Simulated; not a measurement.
A set of related cells and their work function (top / bottom face where they differ).

Cell A: a slab of W (bcc, Im-3m) cut along (100), 30 atoms, square cell of 6.37 Å (40.5 Å²), symmetry P4mm, 11.5 Å thick under 17 Å of vacuum, in-plane vectors held at the crystal's; planes from bottom to top: W4 × 6 | W4O | Zr; added, foreign or displaced atoms, above the top plane and within the planes: ZrO bound through O to 5 W at 1.95–2.52 Å; spin state with PBE: run without spin, k-point mesh 6×6×1.
```
W28ZrO
1.0
    6.36741     0.00000     0.00000
    0.00000     6.36741     0.00000
    0.00000     0.00000    28.51854
W O Zr
28 1 1
Cartesian
  0.00040   0.00040   8.19220
  3.18331   0.00040   8.19220
  0.00040   3.18331   8.19220
  3.18331   3.18331   8.19220
  1.59185   1.59185   9.59499
  4.77556   1.59185   9.59905
  1.59185   4.77556   9.59905
  4.77556   4.77556   9.59044
 -0.00116  -0.00116  11.23402
  3.18487  -0.00116  11.23402
 -0.00116   3.18487  11.23402
  3.18487   3.18487  11.23402
  1.59185   1.59185  12.78206
  4.77556   1.59185  12.81002
  1.59185   4.77556  12.81002
  4.77556   4.77556  12.78209
  0.00031   0.00031  14.40587
  3.18340   0.00031  14.40587
  0.00031   3.18340  14.40587
  3.18340   3.18340  14.40587
  1.59185   1.59185  15.84414
  4.77556   1.59185  16.04235
  1.59185   4.77556  16.04235
  4.77556   4.77556  15.93293
 -0.18370  -0.18370  17.61936
  3.36741  -0.18370  17.61936
 -0.18370   3.36741  17.61936
  3.36741   3.36741  17.61936
  1.59185   1.59185  17.79376
  1.59185   1.59185  19.66152
```

Cell B: a slab of W (bcc, Im-3m) cut along (100), 30 atoms, square cell of 6.37 Å (40.5 Å²), symmetry P4mm, 13.0 Å thick under 16 Å of vacuum, in-plane vectors held at the crystal's; planes from bottom to top: W4 × 7 | Zr | O; added, foreign or displaced atoms, above the top plane: ZrO bound through Zr to 5 W at 3.06–3.40 Å; spin state with PBE: run without spin, k-point mesh 6×6×1.
```xyz
30
Lattice="6.3674 0.0000 0.0000 0.0000 6.3674 0.0000 0.0000 0.0000 29.4239" Properties=species:S:1:pos:R:3 pbc="T T T"
W      0.0073     0.0073     8.1652
W      3.1764     0.0073     8.1652
W      0.0073     3.1764     8.1652
W      3.1764     3.1764     8.1652
W      1.5919     1.5919     9.5837
W      4.7756     1.5919     9.5771
W      1.5919     4.7756     9.5771
W      4.7756     4.7756     9.5702
W     -0.0011    -0.0011    11.2065
W      3.1848    -0.0011    11.2065
W     -0.0011     3.1848    11.2065
W      3.1848     3.1848    11.2065
W      1.5919     1.5919    12.7840
W      4.7756     1.5919    12.7844
W      1.5919     4.7756    12.7844
W      4.7756     4.7756    12.7807
W      0.0057     0.0057    14.3649
W      3.1780     0.0057    14.3649
W      0.0057     3.1780    14.3649
W      3.1780     3.1780    14.3649
W      1.5919     1.5919    16.0166
W      4.7756     1.5919    15.9853
W      1.5919     4.7756    15.9853
W      4.7756     4.7756    15.9477
W     -0.0543    -0.0543    17.4340
W      3.2380    -0.0543    17.4340
W     -0.0543     3.2380    17.4340
W      3.2380     3.2380    17.4340
Zr     1.5919     1.5919    19.4168
O      1.5919     1.5919    21.1760
```

Plane-wave PAW calculations with the program, its default PAW set, cutoff 420 eV, 500 eV for r2SCAN. The structures are at rest with PBE, within the held lattices; other levels are single points on them. Neutral cells; Fermi-Dirac smearing of at most 0.10 eV in the solids, energies taken to zero width. The lattices are those relaxed with PBE, so at other levels the solids can be strained, which adds to the spread. Both cells are relaxed on a coarser mesh till forces fall under 0.03 eV/Å, B from a start prepared with the learned potential CHGNet, A from one without such preparation. The structures are the rest points that the relaxations reached, not proven lowest. The runs are scalar-relativistic, without spin-orbit coupling. The d electrons get no Hubbard U. No correction for cell size. A dispersion term ran beside these levels; it doesn't touch the electrons. Vacuum level less Fermi level; the slabs are metallic.

Q: What does r2SCAN give for the work function (top / bottom face where they differ) of each cell (eV)?

A: 
```tsv
cell	r2SCAN
A	2.44 / 4.06
B	6.72 / 4.06
```

With r2SCAN the top face's value of B exceeds that of A by 4.28 eV.

Q: How do the other levels compare?

A: 
```json
[
 {"cell": "A", "PBE": "2.53 / 4.10"},
 {"cell": "B", "PBE": "6.59 / 4.10"}
]
```

With PBE the top face's value of B exceeds that of A by 4.06 eV.
